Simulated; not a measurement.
Cost and result by functional for the adsorption energy of Br on the 1x1 (0001) surface of corundum (cut with top plane Al), one in a 1x1 cell, started at the site 'hollow Al-O-O-O over O at depth 2.3 Å #2', in the program (plane waves, PAW). Single points on the PBE structure, on one kind of machine; costs are rough ratios of the slab run's core time (references not counted) to the cheapest single point. r2SCAN's cost holds its higher cutoff (500 against 420 eV). Differences are taken against r2SCAN for comparison alone: no measured value is at hand, so the table doesn't rank accuracy. The points keep PBE's geometry, so the relaxation of a polaron and the settling of charge on one site are left out.

Host crystal: corundum, with a band gap (PBE, scalar-relativistic without spin-orbit coupling).

Set-up: 21 atoms, 6.7 Å thick at the start under the adsorbate (thin: gaps and levels are the slab's own); mesh 6x6x1; 0.01 eV smearing; dipole correction on; 9 atoms held, the rest relaxed; no symmetry held; spin-polarised, ending with about 1.0 μB a cell; orders that need a larger cell were not tried, no spin-orbit, no U, no dispersion correction. The slab shows no gap over 0.04 eV on its mesh. At the end it is bonded to Al. In PBE it is, or lies within 0.03 eV of, the lowest of the starts that converged. These notes are the PBE run's. r2SCAN: The program's check for a lower electronic state was not made. Adsorption energies are against ½ Br2(g). A negative adsorption energy means that the adsorbate is more stable on the surface than in its reference.

```json
[
 {"functional": "RPBE", "relative cost": "1", "adsorption energy (eV)": "-0.01", "less r2SCAN (eV)": "-0.02"},
 {"functional": "r2SCAN", "relative cost": "6", "adsorption energy (eV)": "0.01", "less r2SCAN (eV)": "0.00"},
 {"functional": "PBE (the relaxed run's value)", "relative cost": "–", "adsorption energy (eV)": "-0.01", "less r2SCAN (eV)": "-0.03"}
]
```

The values span 0.03 eV, while the single points' costs differ by a factor of roughly 6. Differences are of unrounded values.

The program is a quantum-chemistry and plane-wave code.
